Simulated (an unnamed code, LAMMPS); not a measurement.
**Si lens of 109 atoms, radius 1.10 nm, coherent in Ge, 6x6x6 cubic cells at the host's lattice parameter**

Cell 34.56 × 34.56 × 34.56 Å, Si109Ge1619, 1728 atoms. Prepared with Tersoff's 1989 multicomponent potential (SiCGe.tersoff) (LAMMPS): minimisation in a fixed cell. The cell suits Ge in PBE and is too large for the classical potential, which is under 4.2 GPa of tension there (DFT: 0.6 GPa). 

That structure was relaxed on with the unnamed code with PBE, support functions at accuracy medium on the grid of 370 eV. Basis: localised support functions (accuracy medium) on a full density matrix. k-points: zone centre alone; occupations: Fermi-Dirac, 0.010 eV; spin polarisation not allowed. Scalar-relativistic, no spin-orbit coupling.

### Question
What does DFT change in the classical structure?

### Answer
The energy falls by 0.7 meV an atom over 3 steps; atoms move by 0.021 Å root mean square, 0.07 Å at most.
```
quantity                                                     classical minimum  after DFT steps
-----------------------------------------------------------  -----------------  ---------------
4-fold atoms (%)                                                         100.0            100.0
spread of bond angles (°)                                                  0.6              0.8
energy over the crystal(s), each by its own level (eV/atom)              0.008            0.004
```
